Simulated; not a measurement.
# A computed series for ZnSiP2: response to strain

Take ZnSiP₂ in the chalcopyrite structure (space group I-42d, No. 122; a = 5.419 Å, c = 10.540 Å) as the base. Axes: x, y, z lie along a, b, c of the conventional cell.

Strains are applied to the cell and any free atomic positions relax.

All numbers come from PBE/PAW, no spin-orbit coupling.

Notes on the quantities. energy relative to the base: free energy F.

```tsv
uniaxial strain ε_zz (%)	energy relative to the base (meV/atom)
0	0.0
0.75	0.4
1.5	?
2.25	4.0
3	7.1
```

Problem. Fit ΔE = Aε² + Bε³ (ε in %) to the rows shown and predict the withheld row.

Solution. Least squares on the printed values gives A = 0.781 and B = 0.0027 meV/atom (largest residual 0.0 meV/atom); this predicts 1.8 meV/atom, and the run gives 1.8 meV/atom, in agreement.

Stability against distortions was not tested.
